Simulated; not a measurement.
Here is the system:

```yaml
crystal:
  lattice:
    - [4.55745, 0.00000, 0.00000]
    - [0.00000, 6.97886, 0.00000]
    - [2.27873, 0.00000, 3.94687]
  atoms:
    - { symbol: Pb, position: [0.00000, 0.00000, 0.00000] }
    - { symbol: I, position: [0.66667, 0.27083, 0.66667] }
    - { symbol: I, position: [0.33333, 0.72917, 0.33333] }
```

The cell was relaxed by PBE-D3(BJ); by r2SCAN it stands under a pressure of 0.7 GPa.

Transport runs along the normal of the first two printed cell vectors, the (100) plane of the conventional cell.

No gap correction and no spin-orbit coupling; mid-gap is the computed energy nearest the middle.

**Question.** Give the band gap and the smallest decay constant κ at mid-gap that r2SCAN run with an electronic-structure code yields.

**Answer.** Gap 2.58 eV on a 8×6×8 mesh; κ = 0.205 1/Å, at (0.000, 0.500) of the in-plane reciprocal vectors. At the zone centre the slowest state has κ = 0.27 1/Å.
